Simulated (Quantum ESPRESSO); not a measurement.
Quantum ESPRESSO 7.5, DFT, PBE, plane waves, PseudoDojo 0.5 standard norm-conserving PBE (local tails restored to the Coulomb form): graphene sheet, 2x2, atoms displaced (C8), 8 atoms. Basis and mesh were picked for this test and aren't claimed converged.

```
Property                                                 Result
----------------------------  ---------------------------------
cell                          4.92, 4.92, 10.00 Å; 90, 90, 120°
distance to the nearest atom                     1.38 to 1.41 Å
task                                                        scf
k mesh                                                    4×4×1
ecutwfc                                                   82 Ry
ecutrho                                                  328 Ry
occupations                                            smearing
smearing                                                     mv
degauss                                                 0.02 Ry
conv_thr                                               8e-09 Ry
tprnfor                                                    true
tstress                                                   false
k-point pools (-nk)                                           4
diagonalization                                 david (default)
k-points computed                                            10
bands                                                        20
electrons                                                    32
G-vectors of the density                                 141949
FFT grid                                              54×54×120
```

Settings of this run: mixing_mode = TF, mixing_beta = 0.2, mixing_ndim = 8; 8 ranks.

```tsv
SCF iteration	band solver's avg # of iterations (first pass)	estimated scf accuracy (Ry)
1	2.4	0.71587369
2	1.0	0.56953895
3	3.2	0.10786818
4	2.1	0.26524343
5	1.0	0.12012474
6	1.0	0.12230306
7	2.4	0.11219528
8	5.4	0.02438635
9	1.7	0.02356483
10	2.6	0.02139912
11	2.0	0.00262399
12	2.8	0.00171942
13	3.1	0.00112455
14	4.0	0.00025901
15	2.0	0.00012671
16	1.1	0.00004843
17	5.0	0.00000996
18	2.5	0.00000302
19	4.2	0.00000154
20	5.0	0.00000036
21	2.0	0.00000024
22	4.0	0.00000013
23	3.9	0.00000001
24	2.1	8.7E-09
25	2.0	0.00000001
26	2.1	2.0E-09
```

It converged after 26 SCF iterations.

Problem. Which change of one setting makes this cycle converge in far fewer steps?

Solution. One answer among several that fit: mixing_beta = 1 (12 SCF iterations) or mixing_mode = plain (14 SCF iterations) or mixing_beta = 0.7 (14 SCF iterations), all else kept. The other changes of this size gave: mixing_mode = local-TF (17); mixing_beta = 0.4 (20); mixing_beta = 0.1 (35). With more settings changed, the fewest of all runs of this system: mixing_mode = plain (default), mixing_beta = 0.7 (default), mixing_ndim = 4 (9). The first change moves the result by: energy equal as printed, forces (largest component) 0.25 meV/Å. Counts are of single runs.
